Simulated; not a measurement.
**Response to strain in ZnS**

The parent structure is ZnS in the wurtzite structure (space group P6_3mc, No. 186; a = 3.7822 Å, c = 6.2077 Å). Axes: x lies along a and z along c of the hexagonal cell.

Strains are applied to the cell and any free atomic positions relax.

Calculations: PBEsol/PAW, without spin-orbit coupling.

Candidates:
(a) uniaxial strain ε_xx = −3.00 %
(b) uniaxial strain ε_xx = −0.60 %
(c) uniaxial strain ε_xx = −1.20 %
(d) uniaxial strain ε_xx = −1.80 %

Notes on the quantities. energy relative to the base: free energy F.

Question: Order them by energy relative to the base, lowest first.

Answer: (b) uniaxial strain ε_xx = −0.60 % (+0.3 meV/atom), (c) uniaxial strain ε_xx = −1.20 % (+1.1 meV/atom), (d) uniaxial strain ε_xx = −1.80 % (+2.5 meV/atom), (a) uniaxial strain ε_xx = −3.00 % (+7.1 meV/atom)

Stability against distortions was not tested.
